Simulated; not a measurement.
# Worked example: self-consistent single point of a (001) slab of LaB6 (cut from a parent of space group no. 221; 14 atoms in the cell) in the unnamed code

Method of the run: LDA (PW92), PAW files made with PBE (plane waves; the unnamed code).

Input:

Unnamed-code input:
```yaml
crystal:
  lattice:
    - [4.074541, 0.000000, 0.000000]
    - [0.000000, 4.074541, 0.000000]
    - [0.000000, 0.000000, 17.059000]
  atoms:
    - { symbol: La, position_ang: [0.000000, 0.000000, 7.076397] }
    - { symbol: La, position_ang: [0.000000, 0.000000, 11.229001] }
    - { symbol: B, position_ang: [3.260122, 2.037270, 4.999993] }
    - { symbol: B, position_ang: [0.814419, 2.037270, 4.999993] }
    - { symbol: B, position_ang: [2.037270, 3.260122, 4.999993] }
    - { symbol: B, position_ang: [2.037270, 0.814419, 4.999993] }
    - { symbol: B, position_ang: [2.037270, 2.037270, 6.246306] }
    - { symbol: B, position_ang: [2.037270, 2.037270, 7.906403] }
    - { symbol: B, position_ang: [3.260122, 2.037270, 9.152699] }
    - { symbol: B, position_ang: [0.814419, 2.037270, 9.152699] }
    - { symbol: B, position_ang: [2.037270, 3.260122, 9.152699] }
    - { symbol: B, position_ang: [2.037270, 0.814419, 9.152699] }
    - { symbol: B, position_ang: [2.037270, 2.037270, 10.398893] }
    - { symbol: B, position_ang: [2.037270, 2.037270, 12.059007] }
basis:
  ecutwfc: 420.0
kpoints:
  mp_grid: { grid: [11, 11, 1] }
hamiltonian:
  xc: lda
  pseudopotentials: { paw: { folder: ./paw }, kind: paw }
scf:
  occupations: { method: gaussian, width: 0.136 }
output:
  forces: true
  eigenvalues: true
  stress: true
```

The program printed (abridged):

```
WARN dft: RAYON_NUM_THREADS=1 ignored (pool sized by the plan → 1); use --threads N
Pseudopotentials: kind: paw
Pseudopotential: La, paw, valence charge 11
Pseudopotential: B, paw, valence charge 3
Crystal: 14 atoms, lattice volume = 283.212 Å³
Basis set: ecut = 420 eV, 5529 PW (Γ)
Bands: 43, of which v1, the nominal top of the filled ones, is band 29 counted from 1 (28 counted from 0)
Symmetry: 8 space group operations
Space group: P4mm (ITA 99), of the structure as read, at distance tolerance 6.6e-5 Å
k-points: 21 of 121
PAW frozen core: La, regenerated for the run's functional, and the local potential with it
PAW frozen core: B, regenerated for the run's functional, and the local potential with it
Initial density: superposition of atomic densities (neutral atoms: chi_scale 0, normalization atom)
Initial wavefunctions: pseudopotential atomic-orbital guess
Eigensolver: davidson
Functional: x = slater, c = lda
SCF iter   1: F=—  HF=-13961.215340 eV  |F-HF|=—  |Δ(HF+E_count)|=         —  Δρ=7.59e-2  dr2=1.21e2  ethr=3.10e-3  ⟨swp⟩=9.6  Hψ=5920  notcnv=0  defer=3
all-band conjugate gradients solve this SCF's bands
preconditioner: auto → LDOS
SCF iter   2: F=—  HF=-13952.374871 eV  |F-HF|=—  |Δ(HF+E_count)|=    8.84e0  Δρ=5.13e-2  dr2=2.64e1  ethr=3.10e-3  ⟨swp⟩=8.1  Hψ=3504  notcnv=0  defer=123
SCF iter   3: F=—  HF=-13949.660580 eV  |F-HF|=—  |Δ(HF+E_count)|=    2.71e0  Δρ=1.51e-2  dr2=1.26e0  ethr=3.10e-3  ⟨swp⟩=7.3  Hψ=2990  notcnv=0  defer=97
SCF iter   4: F=—  HF=-13949.425736 eV  |F-HF|=—  |Δ(HF+E_count)|=   2.35e-1  Δρ=6.62e-3  dr2=2.48e-1  ethr=2.18e-3  ⟨swp⟩=7.3  Hψ=2177  notcnv=0  defer=163
SCF iter   5: F=—  HF=-13949.389376 eV  |F-HF|=—  |Δ(HF+E_count)|=   3.64e-2  Δρ=2.61e-3  dr2=4.77e-2  ethr=4.27e-4  ⟨swp⟩=4.2  Hψ=1648  notcnv=0  defer=155
SCF iter   6: F=—  HF=-13949.382999 eV  |F-HF|=—  |Δ(HF+E_count)|=   6.38e-3  Δρ=9.60e-4  dr2=8.30e-3  ethr=8.22e-5  ⟨swp⟩=4.7  Hψ=1806  notcnv=0  defer=159
SCF iter   7: F=—  HF=-13949.382533 eV  |F-HF|=—  |Δ(HF+E_count)|=   4.66e-4  Δρ=2.96e-4  dr2=6.36e-4  ethr=1.43e-5  ⟨swp⟩=3.7  Hψ=1645  notcnv=0  defer=157
SCF iter   8: F=—  HF=-13949.382446 eV  |F-HF|=—  |Δ(HF+E_count)|=   8.67e-5  Δρ=1.18e-4  dr2=1.04e-4  ethr=1.10e-6  ⟨swp⟩=2.2  Hψ=1454  notcnv=0  defer=152
SCF iter   9: F=—  HF=-13949.382439 eV  |F-HF|=—  |Δ(HF+E_count)|=   6.83e-6  Δρ=4.80e-5  dr2=1.46e-5  ethr=1.80e-7  ⟨swp⟩=2.6  Hψ=1281  notcnv=0  defer=152
SCF iter  10: F=—  HF=-13949.382558 eV  |F-HF|=—  |Δ(HF+E_count)|=   1.19e-4  Δρ=1.69e-5  dr2=2.48e-6  ethr=2.52e-8  ⟨swp⟩=2.0  Hψ=1298  notcnv=0  defer=152
SCF iter  11: F=—  HF=-13949.382558 eV  |F-HF|=—  |Δ(HF+E_count)|=   2.40e-7  Δρ=5.09e-6  dr2=1.48e-7  ethr=4.28e-9  ⟨swp⟩=2.3  Hψ=1334  notcnv=0  defer=152
SCF iter  12: F=-13949.382558 eV  HF=-13949.382558 eV  |F-HF|=3.42e-9  |Δ(HF+E_count)|=   1.79e-8  Δρ=1.34e-6  dr2=7.92e-9  ethr=1.72e-10  ⟨swp⟩=20.0  Hψ=7555  notcnv=0
SCF 1 converged in 12 iterations: F = -13949.382558 eV  dr2 = 7.92e-9
SCF converged after 12 iterations
Free energy (F): -13949.382558 eV
Harris-Foulkes:  -13949.382558 eV  (|F-HF|=3.42e-9)
Internal energy: -13949.337918 eV  (E = F + TS)
E sigma→0 (E₀):  -13949.360238 eV
Entropy (-TS):   -0.044640 eV (-3.189 meV/atom)
Fermi energy:    2.793448 eV
--- Per-component energies (eV) ---
  E_band       = -387.143801
  E_kinetic    = 965.729415
  E_local      = -14470.129999  (includes V_loc(G=0)·N_el)
  E_nonlocal   = 290.269414
  E_hartree    = 6884.020092
  E_xc         = -672.774907
  E_vxc        = -748.260554  (∫ρ·V_xc dr)
  E_paw        = -11356.585958  (= ΣΔE_a)
  E_vpaw       = -192.790556  (= ΣTr[D̂ρ^β])
  E_aug_tail   = 0.000092  (compensation charges beyond the density's cutoff)
  E_ewald      = 4408.940270
  E_core_change = 1.193663  (= ΣΔE_core)
  E_smearing   = -0.044640  (= −TS)
  E_closure    = 0.000000  (closes the sum)
  Σ components = -13949.382558   (vs F -13949.382558, Δ=0.00e0)
--- Forces (eV/Å), atoms counted from 1 ---
  atom   1  La    -0.00000000     0.00000000    -1.33057743
  atom   2  La    -0.00000000     0.00000000    -0.17956080
  atom   3  B      0.49982025     0.00000000     0.53027098
  atom   4  B     -0.49982025     0.00000000     0.53027098
  atom   5  B      0.00000000     0.49982025     0.53027098
  atom   6  B      0.00000000    -0.49982025     0.53027098
  atom   7  B      0.00000000     0.00000000    -0.62623666
  atom   8  B      0.00000000     0.00000000    -0.00168641
  atom   9  B      0.02504481     0.00000000    -0.10673111
  atom  10  B     -0.02504481     0.00000000    -0.10673111
  atom  11  B      0.00000000     0.02504481    -0.10673111
  atom  12  B      0.00000000    -0.02504481    -0.10673111
  atom  13  B      0.00000000     0.00000000     1.10690449
  atom  14  B     -0.00000000     0.00000000    -0.66288685
  max |Σ_I F_I| component: 1.16e-4 eV/Å
--- Stress (GPa, compression-positive) ---
       -1.799859       0.000000       0.000000
        0.000000      -1.799859       0.000000
        0.000000       0.000000      -2.910992
  P = ⅓ Tr σ = -2.1702 GPa (-21.702 kbar)
  The stress holds the Pulay correction. Without it, at fixed plane waves, as pw.x and ABINIT print it: P = -2.2504 GPa
--- Band table (eV; the first three rows and the last of 21) ---
  k-point 0: bands = ["-29.7132", "-29.5814", "-13.9949", "-13.4403", "-13.2772", "-13.2772", "-13.2237", "-13.2237", "-11.9155", "-10.0925", "-6.6380", "-4.8467", "-4.3809", "-4.3809", "-3.9181", "-3.4825", "-2.9795", "-2.7804", "-2.7804", [...]
  k-point 1: bands = ["-29.7110", "-29.5789", "-13.9774", "-13.4387", "-13.3397", "-13.2823", "-13.2705", "-13.2171", "-11.8731", "-10.0669", "-6.5703", "-5.1307", "-4.5153", "-4.3556", "-3.8459", "-3.4780", "-3.0065", "-2.7619", "-2.7193", [...]
  k-point 2: bands = ["-29.7049", "-29.5723", "-13.9356", "-13.5330", "-13.4201", "-13.3903", "-13.2525", "-13.1992", "-11.7868", "-9.9971", "-6.3848", "-5.7372", "-4.3916", "-4.2864", "-4.2306", "-3.7155", "-2.7090", "-2.6513", "-2.3355", [...]
  k-point 20: bands = ["-29.6584", "-29.5212", "-13.7523", "-13.7370", "-13.6469", "-13.6410", "-13.4794", "-13.2329", "-11.8173", "-9.6642", "-6.5013", "-6.5010", "-6.0811", "-5.0642", "-5.0412", "-4.3627", "-2.5009", "-1.8556", "-1.4537", [...]
```

The run converged in 12 iterations.

The starting cell comes from a database of computed structures (which also holds hypothetical and non-ambient phases and stackings), without a prior relaxation at this level. The slab is cut from that crystal, and its faces are unrelaxed. Its lattice was rescaled in the plane by a random factor within 2.5 % of one. Spin polarisation is off, though cut faces can carry moments; the slab shows no gap. The two faces of this cut differ, and no dipole correction was used. Forces in this geometry exceed 1 eV/Å.
